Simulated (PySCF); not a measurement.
PySCF 2.14.0, DF-MP2 (frozen core)/cc-pvdz, df: Cc1ccsc1-c1cccc(-c2ccco2)c1, 29 atoms. The geometry is a generated start, not checked to be a minimum at this level.

* **task**: df-mp2
* **basis**: cc-pvdz
* **two-electron scheme**: density fitting
* **frozen core**: true
* **mf.init_guess**: minao (default)
* **mf.DIIS**: CDIIS (default)
* **mf.diis_space**: 8 (default)
* **mf.conv_tol**: 1e-09 (default)
* **basis functions (reference run)**: 302

On 4 threads, 1 BLAS thread. Build: conda-forge: OpenMP (GNU), OpenBLAS with its own threads, libcint, Libxc. Single runs; times are not shown.

Values of mol.max_memory tried: 8000 MB, 4000 MB, 2000 MB, 1000 MB, 500 MB, 300 MB, 200 MB.

### Question
What happens as the memory setting falls?

### Answer
It runs down to 200 MB, the lowest tried, with the same result, but at 200 MB it is far slower than at any higher setting. At 8000 MB: fitted integrals in memory. From 500 MB down: fitted integrals in a file.

```tsv
mol.max_memory	path	peak memory
8000 MB	fitted integrals in memory	1.2 GiB
4000 MB	fitted integrals in memory	1.2 GiB
2000 MB	fitted integrals in memory	1.1 GiB
1000 MB	fitted integrals in memory	0.76 GiB
500 MB	fitted integrals in a file	0.40 GiB
300 MB	fitted integrals in a file	0.25 GiB
200 MB	fitted integrals in a file	0.19 GiB
```

Peak memory is the kernel's count for the largest process, libraries included and scratch files not. The peak passes the setting at 200 MB: it is no hard cap.
